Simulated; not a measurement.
# MgSe, element substitutions

Start from MgSe in the rock salt structure (space group Fm-3m, No. 225; a = 5.472 Å).

Each row replaces one element on all its sites; cell and atoms are relaxed.

All numbers come from r2SCAN, PAW, 500 eV (spin-orbit coupling left out).

| variant | band gap | shortest interatomic distance | density |
|---|---|---|---|
| base | 2.48 eV | 2.736 Å | 4.19 g/cm³ |
| Mg → Na | zero | 2.961 Å | 3.26 g/cm³ |
| Se → Mo | zero | 2.634 Å | 5.46 g/cm³ |
| Mg → Ca | 2.52 eV | 2.967 Å | 3.78 g/cm³ |

Other magnetic orders, which the real material may have, were not ruled out. Stability against distortions was not tested. As relaxed here, MgMo is a hypothetical phase, not in the database extracts checked. For NaSe in this form, whether it has been made was not checked. Spin-polarised in the final run: NaSe; the other runs are not.
